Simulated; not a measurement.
Take MgSe in the rock salt structure (space group Fm-3m, No. 225; a = 5.5080 Å) as the base. Axes: x, y, z lie along the cube axes.

The values are results of plane-wave PAW DFT at the PBE level (unnamed code 420 eV), no spin-orbit coupling, not measurements.

Modification: uniaxial strain ε_zz = −1.00 %, all other strain components held at zero, atoms relaxed at fixed cell.

Task: Predict the stress tensor and what it implies for the stiffness.

Result: Stress of the strained cell less that of the base (GPa, compression positive):
```
   0.35    0.00    0.00
   0.00    0.35    0.00
   0.00    0.00    1.21
```

Then −Δσ_ii/ε with ε = -0.0100 gives relaxed-ion elastic constants: C33 ≈ 121 GPa, C13 ≈ 35 GPa and C23 ≈ 35 GPa.

Stability against distortions was not tested.
